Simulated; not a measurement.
## Short convergence ladders for Ni3Si (P4mm, 4 atoms in the cell)

```yaml
crystal:
  lattice:
    - [3.52755, 0.00000, 0.00000]
    - [0.00000, 3.52755, 0.00000]
    - [0.00000, 0.00000, 3.52755]
  atoms:
    - { symbol: Si, position: [0.00000, 0.00000, 0.01417] }
    - { symbol: Ni, position: [0.00000, 0.50000, 0.50000] }
    - { symbol: Ni, position: [0.50000, 0.00000, 0.50000] }
    - { symbol: Ni, position: [0.50000, 0.50000, 0.00000] }
```

Base method: PBE (plane waves, PAW).

Base settings: basis.ecutwfc = 420 eV; kpoints.mp_grid.grid = 9 9 9; hamiltonian.xc = pbe; hamiltonian.pseudopotentials = {kind: paw} (the program's default PAW files); scf.occupations.method = gaussian; scf.occupations.width = 0.1 eV.

The count of work is k-points × plane waves × bands × iterations; it is no time. Core times come from one kind of shared machine, to one figure; runs under 30 s give none.

**The cutoff for other potential files**

Level: DFT, PBE, plane waves, harder PAW files (source: dft).

In this ladder: hamiltonian.pseudopotentials = {kind: paw, source: dft}.

The second cell is the first with its lattice scaled by 0.98.

The mesh stays at the base's, so the ladder's end is converged at best in this setting alone.

The first pressure column holds the program's estimate of the finite-basis (Pulay) stress, which hides part of the cutoff error; the other is without it.

Only quantities that move along the ladder and can be compared are tabulated.

```tsv
basis.ecutwfc	free energy less the last step's (meV/atom)	energy of the compressed cell less the first (meV/atom)	pressure (GPa)	pressure without the Pulay estimate (GPa)	largest difference of a force vector from the last step's (eV/Å)	count of work / last	core time / last (rough)
415 eV	7097.43	-58.90	-8.74	-531.94	0.050	0.11	–
505 eV	1290.29	18.65	-2.79	-125.12	0.024	0.14	–
645 eV	73.12	11.41	-3.57	-14.02	0.000	0.21	–
780 eV	2.09	11.69	-3.59	-4.04	0.000	0.27	0.4
920 eV	0.30	11.64	-3.59	-3.60	0.000	0.36	0.3
1105 eV	0.19	11.64	-3.59	-3.60	0.000	0.47	0.5
1380 eV	0.09	11.64	-3.59	-3.60	0.000	0.65	0.4
1840 eV	0.00	11.64	-3.59	-3.60	0.000	1.0	1
```

Coarsest basis.ecutwfc that holds the free energy within 1 meV/atom of the last step, with all finer ones: 920 eV, at 0.36 of the last step's count of work and about 0.3 of the last step's time; the step before is off by 2.1 meV/atom.

Coarsest basis.ecutwfc that holds the forces within 0.02 eV/Å of the last step, with all finer ones: 645 eV, at 0.21 of the last step's count of work; the step before is off by 0.024 eV/Å.

Coarsest basis.ecutwfc that holds the pressure within 0.05 GPa of the last step, with all finer ones: 645 eV, at 0.21 of the last step's count of work; the step before is off by 0.80 GPa.

The energy difference between the two cells stays within 1 meV/atom of the last step's from 645 eV on, the total only from 920 eV on: much of the error is common to both cells and cancels.

At the lowest cutoff the pressure without the Pulay estimate lies 528 GPa under the last step's, the usual sign of Pulay stress in an incomplete plane-wave basis.

**The density cutoff**

The second cell is the first with its lattice scaled by 0.98.

The mesh stays at the base's, so the ladder's end is converged at best in this setting alone.

Only quantities that move along the ladder and can be compared are tabulated.

| basis.ecutrho_ratio | free energy less the last step's (meV/atom) | energy of the compressed cell less the first (meV/atom) | pressure (GPa) |
|---|---|---|---|
| 2 | -5.46 | 9.62 | -3.00 |
| 3 | -0.09 | 11.71 | -3.57 |
| 4 | 0.00 | 11.71 | -3.58 |
| 5 | 0.00 | 11.71 | -3.58 |
| 6 | 0.00 | 11.71 | -3.58 |
| 8 | 0.00 | 11.71 | -3.58 |
| 10 | 0.00 | 11.71 | -3.58 |
| 12 | 0.00 | 11.71 | -3.58 |
| 16 | 0.00 | 11.71 | -3.58 |

Coarsest basis.ecutrho_ratio that holds the free energy within 1 meV/atom of the last step, with all finer ones: 3; the step before is off by 5.5 meV/atom.

Coarsest basis.ecutrho_ratio that holds the energy of the compressed cell less the first within 0.2 meV/atom of the last step, with all finer ones: 3; the step before is off by 2.1 meV/atom.

Coarsest basis.ecutrho_ratio that holds the pressure within 0.1 GPa of the last step, with all finer ones: 3; the step before is off by 0.58 GPa.

On the base run: the starting cell has typed, rounded lattice constants, without a prior relaxation at this level. Its lattice was rescaled by up to half a per cent. One atom was moved a little off its site on purpose. Spin polarisation is off. In the base run, with a pressure of about -4 GPa the cell is away from its equilibrium volume at this level.

Keys are those of the program.
